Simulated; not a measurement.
# Effect of biaxial strain −1.25 %, plane normal [111], relaxed out of plane on SrTe

Start from SrTe in the rock salt structure (space group Fm-3m, No. 225; a = 6.7190 Å). Axes: x, y, z lie along the cube axes.

The change: compressive biaxial strain of 1.25 % in the plane normal to [111], as in epitaxy on a mismatched substrate; the out-of-plane cell vector and the atoms relax.

Computed with plane-wave PAW DFT at the PBE level (unnamed code 420 eV), scalar-relativistic without spin-orbit coupling. Settings: 9×9×9 k-points, 0.05 eV Fermi–Dirac smearing.

- Volume per atom = 37.37 Å³ (base 37.92 Å³)
- Space group = R-3m (No. 166) (base Fm-3m (No. 225))
- Energy relative to the base (free energy F) = +2.1 meV/atom
- Pressure (mean of the normal stresses, compression positive) = 0.47 GPa (base -0.01 GPa)
- Band gap = 1.71 eV (base 1.78 eV)
- Gap character = indirect, Γ → F
- Smallest direct gap = 2.42 eV (base 2.50 eV)
- Electron mass = 1.3 mₑ along k, 0.26 mₑ across (at X) (base 1.3 mₑ along k, 0.26 mₑ across (at X))
- Valence-band top at Γ (three highest levels, from the VBM) = 0.00, 0.00, -0.11 eV (base 0.00, 0.00, 0.00 eV)
- Valley order (the lowest conduction-band minima on the path, energy above the VBM, named in the base's zone) = X along [010] 1.71 eV; Γ 2.75 eV (base X along ⟨100⟩ 1.78 eV; Γ 2.75 eV)
- Out-of-plane strain = +1.06 %
- Ratio −ε⊥/ε∥ = 0.85
- Mean in-plane stress (compression positive) = +0.7 GPa

Cost of the whole job for the changed cell (relaxation, final SCF and bands): very roughly 40 core-seconds.

With Te present, leaving out spin-orbit coupling can change the band edges. Effective masses come from finite differences of ±0.01 Å⁻¹. Along k means along the line from Γ to the band edge. Stability against distortions was not tested. k-point labels follow each cell's own Brillouin zone.
